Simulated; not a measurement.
# What an S vacancy does to ZnCu2SnS4

The parent structure is a 16-atom supercell of ZnCu2SnS4 (space group I-4, No. 82; a = 5.3737 Å, c = 10.7540 Å) at its relaxed geometry.

One thing is altered: one S atom is removed, atoms relaxed at fixed cell.

All numbers come from plane-wave PAW DFT at the PBEsol level (unnamed code 420 eV), no SOC. k-mesh 3×4×4 (Γ-centred); smearing 0.01 eV (Fermi–Dirac).

The pressure remains 0.0 GPa and the energy gained by relaxation is 1.06 eV. The largest displacement of a host atom from its site in the perfect cell is 0.64 Å.

In so small a cell the defect repeats every few ångströms: this is an ordered compound, not a dilute defect. The relaxation started from the host's undisplaced sites. Removing the S atom leaves no symmetry (P1), so the atoms were free to move in any direction. Seeded moments were not kept for S vacancy. Spin-polarised in the final run: S vacancy; the other runs are not. The defect cell is spin-polarised and ends with 0.0 μB.
